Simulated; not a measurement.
LaAlO3 under load (space group Pm-3m), PBEsol with spin-orbit coupling, rigid bands. Condition of this run: hydrostatic pressure 2 GPa (the target of the relaxation). Band gap 3.46 eV, N_c = 2.14e19 cm⁻³ and N_v = 4.66e20 cm⁻³ at 300 K, conductivity masses of 0.560 mₑ (electrons) and 1.57 mₑ (holes). Take k_BT = 0.02585 eV.

Q: What thermal injection velocity √(2k_BT/πm) limits a ballistic channel?

A: 7.19e6 cm/s for electrons and 4.29e6 cm/s for holes, a ratio of √(m_h/m_e) = 1.67, for dilute carriers.

Q: Find the intrinsic carrier density and the intrinsic Fermi level.

A: n_i = √(N_c N_v) exp(−E_g/2k_BT) = 9.99e19 × exp(−66.92) = 8.6e-10 cm⁻³. The level lies (k_BT/2) ln(N_v/N_c) = 40 meV from mid-gap (positive towards the conduction band). Each 0.1 eV added to the gap lowers n_i by a factor of 6.9.

Q: A film of it is 5 nm thick. Estimate the confinement energies in an infinite well.

A: ħ²π²/(2m t²) = 0.376 eV·nm²/(m/mₑ × t²) gives 26.9 meV for electrons and 9.58 meV for holes, so the gap would widen to about 3.50 eV. Finite barriers and nonparabolic bands lower this, and with several valleys or bands the heaviest mass along the normal sets the lowest level, not this average.

Rigid bands with the computed gap; masses take one relaxation time for all states.

LaAlO3 under load (space group Pm-3m): a high-temperature phase held by its symmetry.
